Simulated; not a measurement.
Cl on the 1x1 (100) surface of rock-salt TiC (cut with top plane C + Ti), one in a 2x1 cell, energies for each (18.8 Å²). Energies are against ½ Cl2(g), without zero-point or thermal terms; each row is named by its start.

Level of theory: PBE (plane waves to 420 eV, PAW).

Model: 17-atom slab, 6.6 Å thick at the start under the adsorbate (thin: gaps and levels are the slab's own), 5x10x1 mesh, Fermi-Dirac 0.1 eV, dipole correction, 8 atoms held, the rest relaxed; each run with such symmetry as its start has; no spin, no spin-orbit, no U, no dispersion correction.

A negative adsorption energy means that the adsorbate is more stable on the surface than in its reference. Starts that drift may end in the same place. Heights count from the host atoms within 0.3 Å of the top one.

```
starting site             E_ads (eV)  height (Å)  nearest host atom (Å)  bonded to  Δ work function (eV)  lateral drift (Å)
------------------------  ----------  ----------  ---------------------  ---------  --------------------  -----------------
top C                          -0.44        1.97                 C 1.85   C + 4 Ti                 -0.36                0.0
top Ti                         -0.61        2.44                Ti 2.30         Ti                  2.36                0.0
hollow C-C-Ti-Ti               -0.61        2.14                Ti 2.52       2 Ti                  1.57                0.0
bridge C-Ti (span 2.2 Å)       -0.61        2.43                Ti 2.30         Ti                  2.36                1.1
```
